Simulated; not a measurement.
Computed paths: interstitial H in Al2ZnTe4 (I-4), charge state +1

Defect migration in Al2ZnTe4 (I-4): interstitial H, charge state +1. These are PBE, PAW (plane waves to 420 eV) values and carry that method's errors.

Cell of 56 host sites held at the relaxed PBE lattice; the Γ point alone; Fermi-Dirac width 0.01 eV, spin-restricted; finite-size errors left in. Static, classical nuclei. Spin-orbit coupling is left out. The charge state is imposed; whether it is stable for some Fermi level was not computed. Sites that were not tried may lie lower.

Barriers: single points on a 2×2×2 k-point mesh shifted by half a step at the bands' geometries (they differ from the bands' own by up to 0.05 eV, and are uncertain by about as much).

```csv
Route,Start site over the lowest site run (eV),Hop (Å),Forward barrier (eV),Backward barrier (eV),Neighbours at the start,Neighbours at the saddle,Saddle order,"Forward, on the band's own sampling (eV)"
"a concerted move, in which H travels most",0.00,2.50,0.44,0.44,Te at 1.70 Å,"Te at 1.97, Te at 2.17; Zn at 1.97 Å",not checked,0.46
"a concerted move, in which H travels most",0.00,3.37,0.69,0.69,Te at 1.70 Å,2 Te at 2.10; Zn at 1.80 Å,"not checked, on a symmetry element",0.74
```

Paths come from nudged elastic bands with a climbing image. Of the routes that converged and passed our checks, the lowest saddle point lies 0.44 eV above the lowest of the sites run (a concerted move, in which H travels most); other sites, such as split forms, and other routes may lie lower. A band can be held on a symmetry element, so unchecked saddle points there may be too high.
